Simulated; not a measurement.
Take NaCl in the rock salt structure (space group Fm-3m, No. 225; a = 5.696 Å) as the base. Axes: x, y, z lie along the cube axes.

Modification: compressive biaxial strain of 2.50 % in the plane normal to [001], as in epitaxy on a mismatched substrate; the out-of-plane cell vector and the atoms relax.

Level of theory: PBE (plane waves to 420 eV, PAW, no SOC).

### Question
Give the band edges at the high-symmetry points of the new zone, measured from its valence-band maximum.

### Answer
```
point  valence edge (eV)  conduction edge (eV)
-----  -----------------  --------------------
Γ                   0.00                  5.12
X                  -0.58                  7.52
P                  -0.71                  8.74
N                  -0.26                  7.25
M                  -0.57                  7.54
S                  -0.46                  8.34
S₀                 -0.46                  8.34
R                  -0.82                  8.83
G                  -0.82                  8.83
```

The gap is 5.12 eV, direct at Γ.

No phonon test of stability was made. k-point labels follow each cell's own Brillouin zone.

The program is a code for electronic structure.
